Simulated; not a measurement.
Defect migration in orthorhombic CsSnBr3: interstitial Li, charge state +1. These are PBE, PAW (plane waves to 420 eV) values and carry that method's errors.

Cell of 80 host sites held at the relaxed PBE lattice; one k-point at (0.250, 0.250, 0.250); Fermi-Dirac width 0.01 eV, spin-restricted; finite-size errors left in. No zero-point or tunnelling terms. Spin-orbit coupling is left out. The charge state is imposed; whether it is stable for some Fermi level was not computed. Sites that were not tried may lie lower.

Barriers: single points on a 2×2×2 k-point mesh shifted by half a step at the bands' geometries.

The step: several atoms move together, Li the farthest; the atom moves 2.79 Å along (0.09, 0.12, -0.28) of the unit cell; the moving atom starts with neighbours Br at 2.53, 2 Br at 2.55, Br at 2.65; Sn at 3.21 Å and ends with 2 Br at 2.43, Br at 2.43 Å.

Task: What migration barrier of this step does PBE, PAW give?

Result: 0.17 eV forward and 0.11 eV backward. At the saddle the moving atom has neighbours Br at 2.45, Br at 2.55, Br at 2.58 Å. The saddle point's order was not checked.
